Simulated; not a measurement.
SnS2 (model structure, started from the CdCl2 type, R-3m, No. 166, 3 atoms in the primitive cell; a and c are those of the hexagonal cell, which holds three layers): properties by level of theory

| level (code) | lattice parameter a (Å) | lattice parameter c (Å) | enthalpy of formation (eV/atom) |
|---|---|---|---|
| PBE | 3.702 | … | -0.398 |
| PBEsol | 3.651 | 18.604 | -0.421 |
| PBE-D3(BJ) | 3.668 | 17.736 | … |

Problem. Some entries are withheld; supply them.

Solution. 
- PBE, lattice parameter c (Å): 21.000
- PBE-D3(BJ), enthalpy of formation (eV/atom): -0.440

The program's density-functional and Hartree–Fock values are scalar-relativistic unless marked +SOC, with PAW data made under PBE.

Static lattice: no zero-point or thermal effects.

A model structure was made by putting elements into a prototype or built by hand; it is no filed structure, need not be a known phase, and can be a saddle point held by its symmetry.
